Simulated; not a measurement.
An input (PBE, no SOC):

Input:
```yaml
crystal:
  lattice:
    - [2.7833269232, 0, 0]
    - [0, 2.8694091992, 0]
    - [0, 0, 3.6452299782]
  atoms:
    - { symbol: Cu, position: [0, 0, 0] }
    - { symbol: Au, position: [0.5, 0.5, 0.5] }
basis: { ecutwfc: 420, ecutrho_ratio: 4, xc_grid: 2, fft_grid_basis: typed }
kpoints: { mp_grid: { grid: [20, 20, 16] } }
hamiltonian:
  xc: pbe
  dispersion: none
  pseudopotentials: { kind: paw }
scf: { occupations: { method: fermi_dirac, width: 0.1 }, convergence: { dr2_threshold: 0.0000000002 } }
relax: { f_tol: 0.005, max_steps: 50 }
output: { forces: true, stress: true }
checkpoint: { write: state.ck, write_every: 1000 }
```

Problem. Which symmetry and how many k-points will the program report, and about how many plane waves at Γ?

Solution. Space group Pmmm (ITA 47) with 8 operations, k-points 1089 of 6400, and 561 plane waves at Γ.

Problem. And the final pressure?

Solution. 4.79 GPa (compression positive).

The cells carry an imposed strain or load. Whether these cells are dynamically stable was not tested. The final runs are not spin-polarised. The cell was made from CuAu (space group P4/mmm, No. 123) by this change: uniaxial strain ε_xx = −3.00 %.
